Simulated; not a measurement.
A series of runs on a (100) slab of Ru (cut from a parent of space group no. 194; 6 atoms in the cell)

```
Ru
1.0
    2.65042     0.00000     0.00000
    0.00000     4.17762     0.00000
    0.00000     0.00000    22.25350
Ru
6
Cartesian
  0.66261   1.04440   9.56340
  0.66261   3.13321   8.00000
  1.98782   1.04440  11.90840
  1.98782   3.13321  10.34510
  0.66261   1.04440  14.25350
  0.66261   3.13321  12.69010
```

Base run A: PBE, PAW files run with an electronic-structure code, self-consistent single point.

Its settings: kpoints.mp_grid.grid = 7 5 1; hamiltonian.xc = pbe; hamiltonian.pseudopotentials = {kind: paw} (the program's default PAW files); scf.occupations.method = cold; scf.occupations.width = 0.1 eV; efield.axis = 3; efield.dipole_correction = true.

The starting cell comes from a database of computed structures (which also holds hypothetical and non-ambient phases and stackings), without a prior relaxation at this level. The slab is cut from that crystal, and its faces are unrelaxed. Its lattice was rescaled in the plane by a random factor within 2.5 % of one. Spin polarisation is off. Without a gap this mesh is coarse (it stands for a supercell whose shortest in-plane vector is 19 Å).

ΔF is the free energy per atom less that of run A. 

```csv
run,"kpoints.mp_grid.grid, scf.occupations.width",ΔF (meV/atom),largest force (eV/Å),TS (meV/atom),k-points
A,"7 5 1, 0.1 eV",0.00,0.962,0.2,12
B,"5 3 1, 0.03 eV",-12.3,0.963,0.2,6
C,"5 3 1, 0.3 eV",-14.3,0.982,-9.0,6
D,"6 4 1, 0.03 eV",33.3,0.978,0.3,12
E,"6 4 1, 0.3 eV",33.7,0.909,2.5,12
F,"7 5 1, 0.03 eV",0.45,0.943,0.2,12
G,"7 5 1, 0.3 eV",1.38,0.831,-0.4,12
H,"8 6 1, 0.03 eV",-3.2,0.881,0.2,20
I,"8 6 1, 0.3 eV",-4.8,0.850,-3.4,20
```

Run I against A: The free energy goes down by 4.8 meV/atom and the largest force goes from 0.962 to 0.850 eV/Å.

Run G against A: The free energy rises by 1.4 meV/atom and the largest force goes from 0.962 to 0.831 eV/Å.

Keys are those of the program.
